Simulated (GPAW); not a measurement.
Troubleshooting GPAW: a failed run on AlSb (F-43m, 2 atoms in the cell). The aim is a self-consistent single point with DFT PBEsol, plane waves, GPAW PAW datasets PBEsol (made by gpaw-setup).

Cell that was meant: a = 4.2926 Å, b = 4.2926 Å, c = 4.2926 Å, α = 60.00°, β = 60.00°, γ = 60.00°.

Part of the input:

```python
from ase.units import GPa
from gpaw import GPAW

atoms = Atoms(['Al', 'Sb', 'Sb'],
              cell=[[0.000000, 3.035308, 3.035308],
                    [3.035308, 0.000000, 3.035308],
                    [3.035308, 3.035308, 0.000000]],
              scaled_positions=[[0.000000, 0.000000, 0.000000],
                                [0.750000, 0.750000, 0.750000],
                                [0.792725, 0.629113, 0.850893]],
              pbc=True)

calc = GPAW(mode={'name': 'pw', 'ecut': 600},
```

The program printed (abridged):

```
Input parameters:
  convergence: {bands: -6,
                density: 1e-05}
  kpts: {gamma: True,
         size: (6, 6, 6)}
  maxiter: 120
  mode: {ecut: 600,
         name: pw}
  nbands: -8
  occupations: {name: fermi-dirac,
                width: 0.0}
  symmetry: {symmorphic: False,
             tolerance: 0.0005}
  xc: PBEsol

species:
  Al:
   [... lines left out ...]

Wave functions: Plane wave expansion
  Cutoff energy: 600.000 eV
  Number of coefficients (min, max): 1857, 1893
  Pulay-stress correction: 0.000000 eV/Ang^3 (de/decut=0.000000)

Occupation numbers: # Zero width

Eigensolver

Densities:
  Coarse grid: 25*25*25 grid
  Fine grid: 50*50*50 grid
  Total Charge: 0.000000

Density mixing:
  Method: separate
  Backend: pulay
  Linear mixing parameter: 0.05
  old densities: 5
  Damping of long wavelength oscillations: 50

Hamiltonian:
  XC and Coulomb potentials evaluated on a 50*50*50 grid
  External potential:
    NoExternalPotential

XC parameters: PBEsol with 2 nearest neighbor stencil

Number of atoms: 3
Number of atomic orbitals: 22
Number of bands in calculation: 24
Number of valence electrons: 33
Bands to converge: 18

Density initialized from atomic densities
  22 bands from LCAO basis set
  2 bands from random numbers

Atomic positions and initial magnetic moments

Positions:
   0 Al     0.000000    0.000000    0.000000    ( 0.0000,  0.0000,  0.0000)
   1 Sb     4.552962    4.552962    4.552962    ( 0.0000,  0.0000,  0.0000)
   2 Sb     4.492274    4.988887    4.315716    ( 0.0000,  0.0000,  0.0000)

Unit cell:
           periodic     x           y           z      points  spacing
  1. axis:    yes    0.000000    3.035308    3.035308    25     0.1402
  2. axis:    yes    3.035308    0.000000    3.035308    25     0.1402
  3. axis:    yes    3.035308    3.035308    0.000000    25     0.1402

  Lengths:   4.292574   4.292574   4.292574
  Angles:   60.000000  60.000000  60.000000

Effective grid spacing dv^(1/3) = 0.1530

Traceback (most recent call last):
   [... frames left out ...]
numpy.linalg.LinAlgError: The leading minor of order 35 of B is not positive definite. The factorization of B could not be completed and no eigenvalues or eigenvectors were computed.

The above exception was the direct cause of the following exception:

Traceback (most recent call last):
   [... frames left out ...]
ValueError: Too few plane waves or grid points
```

Q: From the messages shown, name the fault and mend the input.

A: The fault is one atom entered twice; here the program stops on it instead of giving results. To fix it, remove the duplicate atom. The program stopped with an error.

An input that runs soundly differs in these lines (not the only fix; some lines may just follow from the change or write a value another way):
```diff
-atoms = Atoms(['Al', 'Sb', 'Sb'],
+atoms = Atoms(['Al', 'Sb'],
-                                [0.750000, 0.750000, 0.750000],
-                                [0.792725, 0.629113, 0.850893]],
+                                [0.750000, 0.750000, 0.750000]],
```

With that input, the run converged in 22 iterations: free energy E − TS (from the program's reference atoms) -9.1393 eV; top of the valence band (on the code's own zero) 4.57 eV; gap on the k-point mesh 1.07 eV; pressure 2.42 GPa (DFT PBEsol, plane waves, GPAW PAW datasets PBEsol (made by gpaw-setup)).

On the sound input: the starting cell comes from a database of computed structures (which also holds hypothetical and non-ambient phases and stackings), without a prior relaxation at this level. Its lattice was rescaled by a random factor within 2.5 % of one. Spin-orbit coupling is off.
